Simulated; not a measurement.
HfN, response to strain

Start from HfN in the rock salt structure (space group Fm-3m, No. 225; a = 4.526 Å; relaxed with 0.1 eV smearing). Axes: x, y, z lie along the cube axes.

Strains are applied to the cell, with the other cell strains held at zero, and any free atomic positions relax.

The values are results of plane-wave PAW DFT at the r2SCAN level (unnamed code 500 eV), without spin-orbit coupling, not measurements.

Candidates:
(a) uniaxial strain ε_zz = +2.50 %
(b) uniaxial strain ε_zz = +1.50 %
(c) uniaxial strain ε_zz = +1.00 %
(d) uniaxial strain ε_zz = +3.00 %
(e) uniaxial strain ε_zz = +0.50 %

Notes on the quantities. energy relative to the base: free energy F.

Question: Roughly how far does each strain raise the energy relative to the base, in meV/atom? List them highest first.

Answer: (d) uniaxial strain ε_zz = +3.00 % (+18 meV/atom), (a) uniaxial strain ε_zz = +2.50 % (+12 meV/atom), (b) uniaxial strain ε_zz = +1.50 % (+4.7 meV/atom), (c) uniaxial strain ε_zz = +1.00 % (+2.1 meV/atom), (e) uniaxial strain ε_zz = +0.50 % (+0.5 meV/atom)

No phonon test of stability was made. The final runs are not spin-polarised. An odd electron count without spin: HfN.
